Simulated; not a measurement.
Consider a 64-atom cell of (Al,Mg,Si)N started in the wurtzite structure, site fractions Al 0.750, Mg 0.125, Si 0.125, short-range order 0.00 in the first shell of the mixed sites (0 is random, a negative value favours unlike neighbours), space group P1 at the end. Its start:

```yaml
crystal:
  lattice:
    - [1.56860, -8.15274, -5.03021]
    - [-1.56856, 8.15197, -5.02896]
    - [7.84276, 2.71781, 5.02975]
  atoms:
    - { symbol: Al, position: [0.58591, 0.24702, 0.33242] }
    - { symbol: Al, position: [0.33415, 0.37581, 0.20962] }
    - { symbol: Al, position: [0.83524, 0.87493, 0.20994] }
    - { symbol: Si, position: [0.33233, 0.87497, 0.71218] }
    - { symbol: Mg, position: [0.57937, 0.49878, 0.58279] }
    - { symbol: Al, position: [0.08340, 0.00000, 0.58438] }
    - { symbol: Al, position: [0.33023, 0.62326, 0.45348] }
    - { symbol: Al, position: [0.82981, 0.12324, 0.45512] }
    - { symbol: Al, position: [0.08242, 0.74897, 0.33645] }
    - { symbol: Al, position: [0.57917, 0.99693, 0.08072] }
    - { symbol: Al, position: [0.33475, 0.12672, 0.95813] }
    - { symbol: Si, position: [0.58253, 0.75096, 0.83835] }
    - { symbol: Al, position: [0.08239, 0.24852, 0.83291] }
    - { symbol: Si, position: [0.84015, 0.37317, 0.70708] }
    - { symbol: Al, position: [0.08450, 0.49945, 0.08274] }
    - { symbol: Mg, position: [0.83080, 0.62661, 0.95898] }
    - { symbol: Al, position: [0.17291, 0.00305, 0.17308] }
    - { symbol: Mg, position: [0.91655, 0.12434, 0.04081] }
    - { symbol: Al, position: [0.41810, 0.62493, 0.04235] }
    - { symbol: Al, position: [0.91858, 0.62584, 0.54287] }
    - { symbol: Al, position: [0.16725, 0.25065, 0.41790] }
    - { symbol: Al, position: [0.66497, 0.75008, 0.41449] }
    - { symbol: Al, position: [0.91534, 0.37733, 0.28964] }
    - { symbol: Al, position: [0.41328, 0.87359, 0.28891] }
    - { symbol: Al, position: [0.66488, 0.49848, 0.16708] }
    - { symbol: Si, position: [0.16713, 0.74887, 0.91623] }
    - { symbol: Al, position: [0.91272, 0.87567, 0.78771] }
    - { symbol: Al, position: [0.16917, 0.50097, 0.66482] }
    - { symbol: Al, position: [0.67308, 0.00333, 0.66791] }
    - { symbol: Mg, position: [0.41868, 0.12607, 0.54197] }
    - { symbol: Al, position: [0.67080, 0.25583, 0.91822] }
    - { symbol: Al, position: [0.41263, 0.37196, 0.79191] }
    - { symbol: N, position: [0.39764, 0.05600, 0.32022] }
    - { symbol: N, position: [0.15788, 0.18896, 0.21793] }
    - { symbol: N, position: [0.64168, 0.68489, 0.20629] }
    - { symbol: N, position: [0.15826, 0.69725, 0.72212] }
    - { symbol: N, position: [0.37652, 0.30693, 0.58899] }
    - { symbol: N, position: [0.89176, 0.80525, 0.58149] }
    - { symbol: N, position: [0.14158, 0.43970, 0.45968] }
    - { symbol: N, position: [0.64021, 0.93584, 0.45641] }
    - { symbol: N, position: [0.89200, 0.56029, 0.33746] }
    - { symbol: N, position: [0.37789, 0.80381, 0.07078] }
    - { symbol: N, position: [0.14303, 0.92008, 0.95136] }
    - { symbol: N, position: [0.39790, 0.57064, 0.83280] }
    - { symbol: N, position: [0.89416, 0.05808, 0.81850] }
    - { symbol: N, position: [0.67655, 0.20383, 0.72232] }
    - { symbol: N, position: [0.89324, 0.32545, 0.08632] }
    - { symbol: N, position: [0.62700, 0.42060, 0.95843] }
    - { symbol: N, position: [0.47702, 0.30692, 0.16658] }
    - { symbol: N, position: [0.22708, 0.43602, 0.03789] }
    - { symbol: N, position: [0.70116, 0.91223, 0.03230] }
    - { symbol: N, position: [0.22204, 0.91581, 0.55669] }
    - { symbol: N, position: [0.47016, 0.56825, 0.40538] }
    - { symbol: N, position: [0.97225, 0.05856, 0.41783] }
    - { symbol: N, position: [0.22495, 0.68624, 0.29018] }
    - { symbol: N, position: [0.72599, 0.18049, 0.28552] }
    - { symbol: N, position: [0.98986, 0.82366, 0.18496] }
    - { symbol: N, position: [0.46933, 0.04914, 0.90469] }
    - { symbol: N, position: [0.22289, 0.18107, 0.79328] }
    - { symbol: N, position: [0.47120, 0.81291, 0.67803] }
    - { symbol: N, position: [0.97701, 0.31546, 0.66626] }
    - { symbol: N, position: [0.74785, 0.42796, 0.55065] }
    - { symbol: N, position: [0.99215, 0.55845, 0.90032] }
    - { symbol: N, position: [0.71857, 0.70888, 0.79718] }
```

Method: PBE (plane waves to 420 eV, PAW). Scalar-relativistic, without spin–orbit coupling; PBE gaps are too small against experiment. Its k-point mesh 3×3×3, Fermi–Dirac width 0.01 eV.

Task: Predict the alloy's volume, bond lengths and gap.

Result: 
- volume per atom = 10.73 Å³
- Al–N bonds = 1.910 Å on average, from 1.805 to 2.052 (96)
- N–Si bonds = 1.785 Å on average, from 1.707 to 1.887 (16)
- Mg–N bonds = 2.063 Å on average, from 1.983 to 2.163 (16)
- PBE gap over the mesh and listed points off it = 3.55 eV
